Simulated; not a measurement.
Input and output of a relaxation of cell and atoms for PtAs₂ (Pa-3, 12 atoms in the cell).

Method of the run: PBEsol, PAW files made with PBE (plane waves).

```
PtAs2
1.0
    5.94552     0.00000     0.00000
    0.00000     5.94552     0.00000
    0.00000     0.00000     5.94552
As Pt
8 4
Direct
  0.61700   0.88300   0.11700
  0.11700   0.61700   0.88300
  0.61700   0.61700   0.61700
  0.38300   0.38300   0.38300
  0.88300   0.11700   0.61700
  0.88300   0.38300   0.11700
  0.11700   0.88300   0.38300
  0.38300   0.11700   0.88300
  0.00000   0.50000   0.50000
  0.50000   0.00000   0.50000
  0.00000   0.00000   0.00000
  0.50000   0.50000   0.00000
```

Reference input (self-consistent single point, DFT, PBEsol, plane waves, PAW files made with PBE): kpoints.mp_grid.grid = 5 5 5; hamiltonian.xc = pbesol; hamiltonian.pseudopotentials = {kind: paw} (the program's default PAW files); scf.occupations.method = gaussian; scf.occupations.width = 0.02 eV. This run's input differs from it in these lines:

```diff
@@ -30,2 +30,5 @@
     width: 0.02
+relax:
+  cell:
+    p_target: "-2.0 GPa"
 output:
```

The program printed (abridged):

```
   [... SCF lines of the steps left out ...]
relax step   1: F+E_penalty+E_count = -88052.33545012 eV  Δ(F+E_penalty+E_count) = +0.000e0 eV  max|allowed force component| = 1.224e-2 eV/Å  Δτ_max = 0.0000 Å  P = +2.835 GPa  Ω = 210.170 Å³  (8 SCF iters, dr2 threshold 1.00e-7 eV, accepted)
relax step   2: F+E_penalty+E_count = -88052.27668595 eV  Δ(F+E_penalty+E_count) = +5.876e-2 eV  max|allowed force component| = 6.277e-2 eV/Å  Δτ_max = 0.0075 Å  P = -4.150 GPa  Ω = 220.147 Å³  energy of the carried Pulay correction = -3.477e-3 eV  [...]
   [... lines left out ...]
relax step   4: F+E_penalty+E_count = -88052.34720916 eV  Δ(F+E_penalty+E_count) = -2.927e-3 eV  max|allowed force component| = 8.106e-5 eV/Å  Δτ_max = 0.0004 Å  P = -1.995 GPa  Ω = 216.709 Å³  energy of the carried Pulay correction = -2.297e-3 eV  [...]
relax step   5: F+E_penalty+E_count = -88052.34952485 eV  Δ(F+E_penalty+E_count) = -2.316e-3 eV  max|allowed force component| = 1.280e-4 eV/Å  Δτ_max = 0.0000 Å  P = -1.994 GPa  Ω = 216.709 Å³  stress off target by 5.95e-3 GPa  SCF on the basis [...]
basis re-selected at this cell: Δ(F+E_penalty+E_count) = -2.316e-3 eV, ΔP = +0.001 GPa vs the last step
the relaxation is at rest under the 24 symmetry operations that the run kept from its start: a minimum is not shown …
Free energy (F): -88052.349525 eV
Internal energy: -88052.349525 eV  (E = F + TS)
E sigma→0 (E₀):  -88052.349525 eV
Fermi energy:    14.506492 eV
--- Forces (eV/Å), atoms counted from 1 ---
  atom   1  As    -0.00012797     0.00012797    -0.00012797
  atom   2  As    -0.00012797    -0.00012797     0.00012797
   [... lines left out ...]
  cell:  # Å, volume = 216.7088 Å³
   [... lines left out ...]
    - { symbol: As, position: [0.3830705735088931, 0.1169294264911069, 0.8830705735088932] }
    - { symbol: Pt, position: [-4.976800912341983e-20, 0.5, 0.5] }
    - { symbol: Pt, position: [0.5, -1.2233052624229917e-19, 0.5] }
    - { symbol: Pt, position: [-4.9768009123419797e-20, -1.2233052624229914e-19, -3.799084665909957e-22] }
    - { symbol: Pt, position: [0.5, 0.5, -3.799084665909209e-22] }
```

The run converged.  The full log also holds: “iter 5 did not close the SCF: its close was put off for the readings that it lacked (scf_convergence_deferred on its scf_iter line)”. The full log also holds: “iter 4 did not close the SCF: its close was put off for the readings that it lacked (scf_convergence_deferred on its scf_iter line)”.

Summary of the result:
```
Quantity                                                                             Value
------------------------------------------------  ----------------------------------------
Free energy E − TS (on the zero of these files)                             -88052.3495 eV
Top of the valence band (on the code's own zero)                                  14.32 eV
Gap on the k-point mesh                                                            0.38 eV
Pressure                                                                         -1.99 GPa
Final cell                                        a = b = c = 6.0066 Å, α = β = γ = 90.00°
Final volume per atom                                                             18.06 Å³
Relaxation steps                                                                         5
```

The starting cell has typed, rounded lattice constants, without a prior relaxation at this level. Its lattice was rescaled by a random factor within 2.5 % of one. Spin-orbit coupling is off. The relaxation keeps the symmetry of its start, so its end need not be a minimum. The program's pressure includes its estimate of the finite-basis (Pulay) stress.

Cost on one core of a shared machine: roughly 80 s.

Keys are those of the program.
